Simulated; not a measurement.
A stack in vacuum: 3 layers of ZrS2, started at antiparallel, no shift (ZrS2 octahedral (1T); facing S atop S, which symmetry holds and which is mostly a maximum against sliding).

All values below come from PBE+D3(BJ) (plane waves to 420 eV, PAW). No spin–orbit coupling; PBE gaps are too small against experiment. Its k-point mesh 9×9×1, Fermi–Dirac width 0.01 eV. A dipole correction is on.

**Question.** Predict its spacing and gap.

**Answer.** 
* **gap between facing atomic planes**: 3.34, 3.35 Å
* **step of the vacuum level across the stack (top less bottom)**: 0.00 eV
* **PBE gap over the mesh and listed points off it**: 0.91 eV, indirect (lowest direct gap 1.49 eV)
* **valence and conduction edges under the vacuum level of the lower face**: 6.40 and 5.49 eV
